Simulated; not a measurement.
**Note on W wires along [100]**

Levels: PBE (plane waves to 420 eV, PAW). Each body is periodic along its axis alone, with about 11 Å of vacuum beside it. Idealised models, cut from the bulk lattice. Each keeps the symmetry and period of its start, and lower forms weren't sought. No spin–orbit coupling.

| atoms a period | period (Å) | width (Å) | energy over the bulk (meV/atom) | ideal conductance (e²/h) |
|---|---|---|---|---|
| 5 | 3.49 | 3.7 | 2965 | – |
| 9 | 3.05 | 6.0 | 1788 | 18 |
| 21 | 3.12 | 9.7 | 1253 | – |

The energy over the bulk goes from 2965 to 1253 meV/atom as the share of surface atoms falls. Spread over a cylinder 2.5 Å wider than the nuclei (energy × atoms / period / circumference), it is a surface energy of 3.5 J/m² for the thinnest wire and 3.5 J/m² for the thickest; edges and the choice of radius enter both.
